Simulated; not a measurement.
# CsSnI3, response to strain

Base system: CsSnI$_{3}$ in the cubic perovskite structure (space group Pm-3m, No. 221; a = 6.271 Å). Axes: x, y, z lie along the cube axes.

Strains are applied to the cell and any free atomic positions relax; under biaxial strain the out-of-plane vector relaxes too.

Method: Kohn–Sham DFT with the PBE functional, run with PAW and 420 eV plane waves, spin-orbit coupling left out.

Notes on the quantities. energy relative to the base: free energy F; in-plane stress: mean in-plane stress (compression positive); out-of-plane strain: change of height from the base cell. The out-of-plane strains do not run to zero at zero in-plane strain: they carry a constant numerical offset from the cell relaxation, which is large beside the smallest of them, so only their change from row to row shows the elastic response.

| case | band gap | energy relative to the base | out-of-plane strain | in-plane stress |
|---|---|---|---|---|
| base | 0.45 eV | 0 meV/atom | – | – |
| biaxial strain −3.00 %, plane normal [001], relaxed out of plane | zero | +14 meV/atom | – | – |
| biaxial strain −2.40 %, plane normal [001], relaxed out of plane | ___ | +9.2 meV/atom | +1.02 % | +1.2 GPa |
| biaxial strain −1.80 %, plane normal [001], relaxed out of plane | 0.21 eV | +5.3 meV/atom | +0.84 % | +0.9 GPa |
| biaxial strain −1.20 %, plane normal [001], relaxed out of plane | 0.29 eV | ___ | +0.65 % | +0.6 GPa |
| biaxial strain −0.60 %, plane normal [001], relaxed out of plane | 0.37 eV | +0.8 meV/atom | +0.47 % | +0.3 GPa |

Question: Fill in the withheld entries from the trend.

Answer: 
- biaxial strain −2.40 %, plane normal [001], relaxed out of plane, band gap: 0.12 eV
- biaxial strain −1.20 %, plane normal [001], relaxed out of plane, energy relative to the base: +2.5 meV/atom

With I present, leaving out spin-orbit coupling can change the band edges. Stability against distortions was not tested. The final runs are not spin-polarised. Many cubic perovskites are stable only at high temperature; tilts and polar distortions were not tested. Gaps under 0.05 eV, about the width of the smearing, are given as zero. The zero or small gap of CsSnI3 under biaxial strain −3.00 %, plane normal [001], relaxed out of plane, CsSnI3 under biaxial strain −2.40 %, plane normal [001], relaxed out of plane, CsSnI3 under biaxial strain −1.80 %, plane normal [001], relaxed out of plane and CsSnI3 under biaxial strain −1.20 %, plane normal [001], relaxed out of plane can change with the level of theory.
